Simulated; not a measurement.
DFT, PBE, plane waves, the program's default PAW files: CsCl-type NiAl, atoms displaced (Ni8Al8), 16 atoms. Basis and mesh were picked for this test and aren't claimed converged.

- cell = 5.77, 5.77, 5.77 Å; 90, 90, 90°
- distance to the nearest atom = 2.39 to 2.47 Å
- task = single point
- k mesh = 6×6×6
- hamiltonian.xc = pbe
- kind of files = paw
- scf.occupations.method = fermi_dirac
- scf.occupations.width = 0.1 eV
- output.forces = true
- memory maximum (--max-ram) = 2630MiB
- accuracy = medium (default)
- basis.precision = auto (default)
- basis.xc_grid = 2 (default)
- scf.eigensolver.kind = auto (default)
- scf.mixing.algorithm = auto (default)
- scf.mixing.preconditioner = auto (default)
- scf.convergence.dr2_threshold = 1.925e-07 (default)
- scf.lower_state_search = light (default)
- k-points after symmetry = 112
- bands at the start = 100
- electrons = 168
- plane waves at Γ = 3791
- cutoff (eV) = 420
- FFT grid = 40×40×40
- symmetry operations = 1

It runs on a single node (Arm Neoverse V2, 96 cores on 1 socket, no SMT, 1 L3 cache group).

Run on 32 threads, it takes 14 s from launch to exit:

```bash
OMP_NUM_THREADS=32 DFT_TIMINGS=1 dft run --backend cpu --threads 32 --max-ram 2630MiB --events-out run.ndjson --runs-dir run.runs --progress --plain run.yaml
```

From its output:

```
precision: basis.precision auto
Crystal: 16 atoms, lattice volume = 192.500 Å³
Basis set: ecut = 420 eV, 3791 PW (Γ), exchange–correlation on 80×80×80 points (8 copies of the dense FFT grid, shifted against one another)
Bands: 100, of which v1, the nominal top of the filled ones, is band 84 counted from 1 (83 counted from 0)
Symmetry: 1 space group operations
k-points: 112 of 216 (time reversal used)
Initial density: superposition of atomic densities (neutral atoms: chi_scale 0, normalization atom), corrected by the library's trained network
Initial wavefunctions: pseudopotential atomic-orbital guess
Eigensolver: davidson (3 slots)
Real-arithmetic eigensolve: used at k-points that are their own negatives
Memory: 2.56 GiB modelled of 2.33 GiB budget (scf loop, 110 %)
Memory: 1.85 GiB modelled of 2.33 GiB budget (cold-start seed, 79 %)
Memory: 2.16 GiB modelled of 2.33 GiB budget (energy derivatives, 93 %)
all-band conjugate gradients solve this SCF's bands
preconditioner: auto → Kerker
...
── phase timings ───────────────────────
phase                  total
diag                 11.500s
density               0.601s
complement_search     0.498s
forces                0.235s
potential             0.039s
mixing                0.012s
fermi                 0.008s
energy                0.003s
energy_assemble       0.002s
xc_out                0.002s
paw_out               0.002s
hubbard               0.000s
efg                   0.000s
work_function         0.000s
charged_cell          0.000s
Σ                    12.900s
```

Times are wall-clock medians of two to five runs, from launch to exit, with nothing else on the machine. Unless noted, each process is bound to its own block of adjacent cores. The times hold for this build (release build for Arm (Neoverse V2), one process with threads). Scratch files lie in a memory file system.

Question: Read the timing block: which change would cut the largest part, on the same cores and with the result kept within 1.0 meV/atom in energy, 10 meV/Å in forces (largest component)?

Answer: The largest part is band solves (diag), 82 % of the time from launch to exit. The bands are solved on 112 k-points in 3 slots. One change that relieves it (others may too): going from --max-ram 2630MiB to --max-ram 200GiB, one of the fastest of the measured ones that keep the result: 14 s to 7.3 s (1.9× as fast). The largest move is in band solves (diag): 12 s to 6.1 s. The plan models 2.6 GiB in the first run and 5.5 GiB in the second, and the runs differ in these notices: shell_response_left_out, slots_ram_shed. What the program resolved moves too: eigensolver slots from 3 to 32. SCF iterations go from 10 to 8; applications of H to a band go from 207458 to 167134. These two results differ by: energy under 0.001 meV/atom, forces (largest component) 0.023 meV/Å. Others tried: --max-ram 11860MiB (7.4 s); --max-ram 8780MiB (7.4 s); --max-ram 6500MiB (7.5 s); --max-ram 4810MiB (7.8 s); --max-ram 3560MiB (8.9 s).

Keys are those of the program.
